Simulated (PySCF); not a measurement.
PySCF 2.14.0, HF/def2-svp, df: Ge(Cl)(NCO)3 (O=C=[N][Ge]([Cl])([N]=C=O)[N]=C=O), 11 atoms. The geometry is a generated start, not checked to be a minimum at this level.

```
Item                           Value
-------------------  ---------------
task                          energy
method                            hf
basis                       def2-svp
two-electron scheme  density fitting
mol.max_memory               3000 MB
mf.max_cycle                     100
mf.conv_tol          1e-09 (default)
basis functions                  176
```

```xyz
11

O      3.1546    -2.0983    -0.8270
C      2.3086    -1.5090    -0.3179
N      1.4359    -0.9281     0.2500
Ge     0.1340     0.1539     0.8007
Cl     0.3683     0.6381     2.7787
N     -1.4149    -0.7003     0.5552
C     -2.3510    -1.2354     0.0434
O     -3.2800    -1.7654    -0.3786
N      0.1854     1.6025    -0.2443
C     -0.1466     2.4885    -0.9723
O     -0.3944     3.3534    -1.6879
```

With the defaults (mf.diis = true, mf.DIIS = CDIIS, mf.init_guess = minao, mf.diis_damp = 0, mf.diis_space = 8, mf.level_shift = 0, mf.damp = 0, mf.diis_start_cycle = 1, newton = off) it converges in 14 Fock builds. One run each on 2 threads, 1 BLAS thread, with these changes:
- mf.level_shift = 0.3 Hartree
- mf.diis_damp = 0.3
- mf.diis = false
- newton = Hessian by the SCF's own integrals
- mf.damp = 0.3, mf.diis_start_cycle = 4
- mf.damp = 0.7, mf.diis_start_cycle = 8
- mf.init_guess = mod_huckel
- mf.DIIS = ADIIS
- mf.diis_space = 20

Q: Which of these changes keep the SCF from converging, or lead it to another solution?

A: No convergence: mf.diis = false (the run ends without SCF convergence in 100 cycles). The rest reach the solution of the defaults.

| setting | Fock builds | end |
|---|---|---|
| mf.diis_space = 20 | 13 | same solution |
| the defaults | 14 | same solution |
| mf.init_guess = mod_huckel | 14 | same solution |
| mf.diis_damp = 0.3 | 14 | same solution |
| mf.damp = 0.3, mf.diis_start_cycle = 4 | 14 | same solution |
| mf.level_shift = 0.3 Hartree | 16 | same solution |
| mf.DIIS = ADIIS | 17 | same solution |
| mf.damp = 0.7, mf.diis_start_cycle = 8 | 18 | same solution |
| newton = Hessian by the SCF's own integrals | 27 | same solution |
| mf.diis = false | 101 | no convergence |

Under newton the count holds the products with the orbital Hessian.
